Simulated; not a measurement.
Start from Ta in the bcc (W type) structure (space group Im-3m, No. 229; a = 3.3061 Å; relaxed with 0.1 eV smearing). Axes: x, y, z lie along the cube axes.

Level of theory: plane-wave PAW DFT at the r2SCAN level (unnamed code 500 eV), no SOC.

Strains are applied to the cell and any free atomic positions relax.

One change was made to it. Results:

```csv
quantity,base,after
"pressure (mean of the normal stresses, compression positive)",0.0 GPa,-2.9 GPa
shortest interatomic distance,2.863 Å,2.878 Å
energy relative to the base (free energy F),0 meV/atom,+3.4 meV/atom
```

Question: What was done to the base?
A. uniaxial strain ε_zz = +2.50 %
B. uniaxial strain ε_zz = +2.00 %
C. uniaxial strain ε_zz = +1.50 %
D. uniaxial strain ε_zz = +1.00 %

Answer: C, uniaxial strain ε_zz = +1.50 %. For comparison, the energy relative to the base in the other runs: uniaxial strain ε_zz = +2.50 % gives +9.2 meV/atom; uniaxial strain ε_zz = +2.00 % gives +5.9 meV/atom; uniaxial strain ε_zz = +1.00 % gives +1.5 meV/atom.

Whether these cells are dynamically stable was not tested. All final runs are without spin polarisation.
